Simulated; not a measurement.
Thickness series in hypothetical diamond Mg

The parent structure is Mg in the diamond structure (space group Fd-3m, No. 227; a hypothetical phase, not in the database extracts checked).

```
Mg
1.0
    0.00000     3.43566     3.43566
    3.43566     0.00000     3.43566
    3.43566     3.43566     0.00000
Mg
2
Direct
  0.75000   0.75000   0.75000
  0.50000   0.50000   0.50000
```

Cartesian axes are those of the cell as printed.

Free-standing slabs (2 atom(s) a layer) normal to [110] with 15 Å of vacuum; in-plane cell held at bulk, atoms relaxed from their bulk positions. The slabs of 4 and 6 layers collapsed into denser arrangements that are no longer diamond-like, so their rows don't continue the trend of the others.

The values are results of DFT with PBE, PAW potentials and a 420 eV plane-wave cutoff, without spin-orbit coupling, not measurements.

Notes on the quantities. layer's space group: with vacuum.

| variant | shortest interatomic distance | band gap | layer's space group | thickness between the outermost nuclei |
|---|---|---|---|---|
| base | 5.623 bohr | zero | – | – |
| 1 layer | ___ | ___ | Pmma (No. 51) | – |
| 2 layers | 5.717 bohr | zero | Pmna (No. 53) | 2.56 Å |
| 3 layers | 5.554 bohr | zero | Pmma (No. 51) | 4.74 Å |
| 4 layers | 4.866 bohr | zero | Pmna (No. 53) | 5.23 Å |
| 5 layers | 5.622 bohr | zero | Pmma (No. 51) | 9.92 Å |
| 6 layers | 5.272 bohr | zero | Pmna (No. 53) | 7.77 Å |
| 7 layers | 5.589 bohr | zero | Pmma (No. 51) | 14.59 Å |

Complete the table.


- 1 layer, shortest interatomic distance: 6.438 bohr
- 1 layer, band gap: 0.28 eV

Stability against distortions was not tested.
